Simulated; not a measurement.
Take PbTiO3 in the cubic perovskite structure (space group Pm-3m, No. 221; a = 3.967 Å) as the base.

(Cell as relaxed with PBE.)

Levels (PAW, earlier PAW set): PBE (420 eV, no spin-orbit coupling); r2SCAN (500 eV, without spin-orbit coupling).

Each level relaxes its own structure.

```
base                      PBE    r2SCAN
-------------------  --------  --------
volume per atom      12.48 Å³  12.19 Å³
lattice parameter a  396.7 pm  393.6 pm
band gap              1.66 eV   1.93 eV
```

Modification: every lattice vector is shortened by 1.05 %, atoms relaxed at fixed cell.

```csv
quantity,PBE,r2SCAN
shift of the gap caused by the change,-0.04 eV,-0.04 eV
band gap,1.63 eV,1.89 eV
pressure,5.89 GPa,6.55 GPa
energy relative to the base (free energy F),+6.9 meV/atom,+7.5 meV/atom
hole mass,"0.23 mₑ along k, 0.76 mₑ across (at X)","0.23 mₑ along k, 0.75 mₑ across (at X)"
```

PBE's band gap lies 0.26 eV below r2SCAN's; PBE's pressure lies 0.66 GPa below r2SCAN's; PBE's energy relative to the base lies 0.6 meV/atom below r2SCAN's; the two agree on the shift of the gap caused by the change. Neither level is exact; r2SCAN is the comparison here, not a measurement.

With Pb present, leaving out spin-orbit coupling can change the band edges. The cells carry an imposed strain or load. Masses are band curvatures over ±0.01 Å⁻¹ around the edge. Along k means along the line from Γ to the band edge. Whether these cells are dynamically stable was not tested. All final runs are without spin polarisation. Many cubic perovskites are stable only at high temperature; tilts and polar distortions were not tested. This is not the structure that PbTiO3 has at room temperature and ambient pressure.
